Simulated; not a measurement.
Start from SnS2 in the CdI2 type structure (space group P-3m1, No. 164; a = 3.669 Å, c = 5.808 Å; layered, stacked along the Cartesian z axis). Axes: x lies along a and z along c of the hexagonal cell.

Perturbation: biaxial strain +1.78 %, plane normal [001], relaxed out of plane (Cartesian); in-plane vectors clamped, the third vector and the atoms free.

Levels (PAW, earlier PAW set): PBE-D3(BJ) (420 eV, spin-orbit coupling left out); PBE+SOC (420 eV, with spin-orbit coupling).

The geometry is relaxed with PBE-D3(BJ).

| Property | Result |
|---|---|
| PBE-D3(BJ) electron mass | 0.25, 0.43, 0.81 mₑ (off the special points) |
| PBE-D3(BJ) lowest conduction level above the VBM at special points | L 1.23 eV; Γ 1.23 eV; M 1.38 eV; K 1.59 eV |
| PBE-D3(BJ) valence-band top at Γ | 0.00, -0.82, -0.82 eV |

With PBE+SOC at the same geometry, the electron mass (principal values) remains 0.25, 0.43, 0.81 mₑ (off the special points); the lowest conduction level above the VBM at special points remains L 1.23 eV; Γ 1.23 eV; M 1.38 eV; K 1.59 eV; the valence-band top at Γ (three highest Kramers pairs, from the VBM) changes from 0.00, -0.82, -0.82 eV to 0.00, -0.80, -0.84 eV.

Single points use the geometry relaxed with PBE-D3(BJ). The spin-orbit shifts are approximate. The levels and masses belong to the bands next to the band gap. Masses are band curvatures over ±0.01 Å⁻¹ around the lowest conduction point of the 10×10×6 k-mesh, which need not be the exact band minimum, so they are approximate. No phonon test of stability was made.
